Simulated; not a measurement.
Most stable of the computed structures of the (001) surface of zinc-blende InP against the chemical potentials. Δμ(H) counts from half an H2 molecule at 0 K; Δμ(In) runs from -0.49 eV (P-rich) to 0 (In-rich), a span set by the bulk's formation energy. Candidates: (2x4) single P dimer on a full In plane; β(4x2): three In dimers; α2(2x4): one P dimer on top, one in the trench; α(2x4): two P dimers and two In-In bonds; (2x2) full plane of buckled P dimers; c(4x4): three mixed In-P ad-dimers on a full P plane; (2x2) P dimers with two H each; (2x2) P dimers with one H each; (2x4) single In dimer on a full In plane; c(4x4): three P ad-dimers on a full P plane; β2(2x4): two P dimers on top, one in the trench; β(2x4): three P dimers; (2x4) mixed In-P dimer on a full In plane. Reservoirs: In: tetragonal indium, P: black phosphorus. These are constructed structures in small cells; real faces may alloy, dewet or reconstruct in larger ones, and not all known structures of the face are among them. Slabs of about 13 Å, Fermi-Dirac smearing of 0.025 eV. Bottom of the slabs: anion dimers, one H a dimer. Relaxed from the named starts with such symmetry as they have, on meshes of like density; energies extrapolated to zero smearing; spin only where a row says so; no spin-orbit coupling, no U. Brackets mark spin-polarised runs, whose order is one that fits the cell.

Method: PBE (plane waves to 420 eV, PAW).

```tsv
Δμ(H) (eV)	Δμ(In) = -0.49 eV	Δμ(In) = -0.36 eV	Δμ(In) = -0.24 eV	Δμ(In) = -0.12 eV	Δμ(In) = 0.00 eV
-2.0	c(4x4): three P ad-dimers on a full P plane	β2(2x4): two P dimers on top, one in the trench	?	(2x4) mixed In-P dimer on a full In plane	(2x4) mixed In-P dimer on a full In plane
-1.5	c(4x4): three P ad-dimers on a full P plane	β2(2x4): two P dimers on top, one in the trench	(2x4) mixed In-P dimer on a full In plane	(2x4) mixed In-P dimer on a full In plane	(2x4) mixed In-P dimer on a full In plane
-1.0	c(4x4): three P ad-dimers on a full P plane	β2(2x4): two P dimers on top, one in the trench	(2x4) mixed In-P dimer on a full In plane	(2x4) mixed In-P dimer on a full In plane	(2x4) mixed In-P dimer on a full In plane
-0.5	(2x2) P dimers with one H each	(2x2) P dimers with one H each	(2x2) P dimers with one H each	(2x4) mixed In-P dimer on a full In plane	(2x4) mixed In-P dimer on a full In plane
0.0	(2x2) P dimers with one H each	?	?	(2x2) P dimers with one H each	(2x2) P dimers with one H each
```

### Question
Fill in the missing entries.

### Answer

- -2.0, Δμ(In) = -0.24 eV: (2x4) mixed In-P dimer on a full In plane
- 0.0, Δμ(In) = -0.36 eV: (2x2) P dimers with one H each
- 0.0, Δμ(In) = -0.24 eV: (2x2) P dimers with one H each
